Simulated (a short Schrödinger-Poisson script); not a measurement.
Stack: symmetric double-gate stack, Al2O3 on p-type Si(100), at 300 K.

```
layer  material  thickness (nm)  Na (cm⁻³)
-----  --------  --------------  ---------
1         Al2O3             1.6          -
2            Si               5       1e18
3         Al2O3             1.6          -
```

The device is made up for the run: typed textbook-type constants, with dimensions and the other settings drawn at random. Al2O3: permittivity 9, conduction-band edge (eV) 2.7, gap (eV) 6.8, electron mass (mₑ) 0.3. Si: permittivity 11.7, conduction-band edge (eV) 0, gap (eV) 1.124, Nv at 300 K (cm⁻³) 3.1e19.

Channel valleys (confinement mass, in-plane density-of-states mass, number): Δ2 0.916, 0.19, 2; Δ4 0.19, 0.417, 4. At the gates, both at one voltage, the conduction-band edge of layer 1 lies 2.89 eV − eVg above the Fermi level of the channel. Gaps are held at their typed values at every temperature. Mesh 0.03 nm at interfaces.

Solved with a short Schrödinger-Poisson script written for these runs: 1D Poisson equation in equilibrium, electrons quantum, Hartree (BenDaniel-Duke, 12 states a valley, the channel's in-plane mass for all, wave functions ending at the dielectric), parabolic valleys, classical holes, full ionisation, no traps, pinning or gate leakage.

The same stack at other levels of the model or other numerical settings:

```tsv
run	sheet density of all electrons at Vg = 0.9 V (cm⁻²)	sheet density of all electrons at Vg = 0.3 V (cm⁻²)	capacitance of both gates at Vg = 0.9 V (μF/cm²)	gate voltage at 1e11 electrons/cm² (V)	rough cost against the base
base	2.54e13	3.50e12	6.44	0.12	about 1
electrons treated as classical, Boltzmann	3.74e13	5.90e12	9.12	0.08	0.07
electrons treated as classical, Fermi-Dirac	3.36e13	5.66e12	7.89	0.08	0.1
mesh six times as coarse	2.54e13	3.50e12	6.45	0.12	0.5
```

The classical rows ignore confinement, and Boltzmann statistics overrate the density once the band edge passes the Fermi level.
